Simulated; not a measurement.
The reference is Na in the bcc (W type) structure (space group Im-3m, No. 229; a = 4.173 Å; relaxed with 0.1 eV smearing). Axes: x, y, z lie along the cube axes.

Method: DFT with PBEsol, PAW potentials and a 420 eV plane-wave cutoff, without spin-orbit coupling.

Modification: an isotropic linear strain of +1.50 %, atoms relaxed at fixed cell.

Problem. Predict the stress tensor and what it implies for the stiffness.

Solution. Stress of the strained cell less that of the base (GPa, compression positive):
```
   -0.3     0.0     0.0
    0.0    -0.3     0.0
    0.0     0.0    -0.3
```

Then B = −ΔP/(ΔV/V₀) with ΔV/V₀ = 0.0457 gives secant stiffness values (nonlinear terms included at this strain): B ≈ 7.1 GPa.

No phonon test of stability was made.
